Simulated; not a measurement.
# VSi2: element substitutions

Consider VSi₂ (space group P6_222, No. 180; a = 4.531 Å, c = 6.325 Å; weakly magnetic (sensitive to the mesh)).

Each row replaces one element on all its sites; cell and atoms are relaxed.

All numbers come from r2SCAN/PAW, spin-orbit coupling left out.

| change | c/a ratio | shortest interatomic distance |
|---|---|---|
| base | 1.396 | 2.464 Å |
| Si → Mn | ? | 2.608 Å |
| V → Sc | 1.374 | 2.508 Å |
| Si → Mo | 1.487 | ? |

**Question.** What belongs in the blanks?

**Answer.** 
- Si → Mn, c/a ratio: 1.414
- Si → Mo, shortest interatomic distance: 2.713 Å

The magnetic state is the one reached from the starting moments; the real material's order can differ, and small cells can't hold many antiferromagnetic ones. Whether these cells are dynamically stable was not tested. All substituted cells, Mn2V included, keep the structure type of VSi2, which need not be their stable one. As relaxed here, ScSi2 and VMo2 are hypothetical phases, not in the database extracts checked. Starting moments died away, wholly or in part, for the base and Si → Mo; Si → Mn ended ferrimagnetic, with large V moments opposite to those of Mn. Other magnetic solutions may exist. Spin-polarised in the final run: Mn2V and base; the other runs are not. An odd electron count without spin: ScSi2 and VMo2. ScSi2 has a high density of states at the Fermi level and may be magnetic at this level.
